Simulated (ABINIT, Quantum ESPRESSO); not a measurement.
An ABINIT input for a self-consistent single point of SrCu2As2 (I4/mmm, 5 atoms in the cell) (DFT, PBEsol, plane waves, PAW (JTH v2.0 PBE PAW, files made for PBE)):

```
# Sr(CuAs)2, JTH v2.0 PBE PAW
pp_dirpath "./"
pseudos "Sr.GGA_PBE-JTH.xml, Cu.GGA_PBE-JTH.xml, As.GGA_PBE-JTH.xml"
acell 3*1.0 Angstrom
rprim
        -2.1195570000    2.1195570000    5.4801900000
         2.1195570000   -2.1195570000    5.4801900000
         2.1195570000    2.1195570000   -5.4801900000
natom 5
ntypat 3
znucl 38 29 33
typat 1 2 2 3 3
xcart
         0.0000000000    0.0000000000    0.0000000000
         4.0053822355   -0.0000000000    5.1780291055
         0.0000000000    4.0053822355    5.1780291055
         0.0000000000   -0.0000000000   13.0430410743
         0.0000000000   -0.0000000000    7.6690753475
ecut 60 Ry
pawecutdg 120 Ry
ixc -116133
occopt 3
tsmear 0.00367493
nband 49
kptopt 1
ngkpt 6 6 6
nshiftk 1
shiftk 0 0 0
nstep 80
tolvrs 1.0e-11
prtwf 0
prtden 0
prtvol 1
```

Question: Give the Quantum ESPRESSO input for the same structure, mesh, smearing and functional.

Answer: This is the input that was run; spellings and numerical settings could be chosen otherwise.

```fortran
&control
   calculation = 'scf'
   prefix = 'Sr(CuAs)2'
   outdir = './tmp/'
   pseudo_dir = './'
   tprnfor = .true.
   tstress = .true.
/
&system
   ibrav = 7
   celldm(1) = 8.01076447
   celldm(3) = 2.5855355624
   nat = 5
   ntyp = 3
   ecutwfc = 50
   ecutrho = 350
   occupations = 'smearing'
   smearing = 'fermi-dirac'
   degauss = 0.0073499
   input_dft = 'pbesol'
/
&electrons
   conv_thr = 1.0d-10
   mixing_beta = 0.5
/
ATOMIC_SPECIES
Sr    87.6200  Sr.pbe-spn-kjpaw_psl.1.0.0.UPF
Cu    63.5460  Cu.pbe-dn-kjpaw_psl.1.0.0.UPF
As    74.9216  As.pbe-n-kjpaw_psl.1.0.0.UPF
ATOMIC_POSITIONS crystal
Sr    0.00000000    0.00000000    0.00000000
Cu   -0.50000000    0.75000000    0.25000000
Cu   -0.50000000    0.25000000    0.75000000
As    0.00000000    0.62973000    0.62973000
As    0.00000000    0.37027000    0.37027000
K_POINTS automatic
6 6 6  0 0 0
```

Basis settings and potentials, where a program has them, do not carry over. This input uses DFT, PBEsol, plane waves, PSlibrary PAW (PBE) pseudopotentials.

The starting cell comes from a database of computed structures (which also holds hypothetical and non-ambient phases and stackings), without a prior relaxation at this level. Its lattice was rescaled by a random factor within 2.5 % of one.
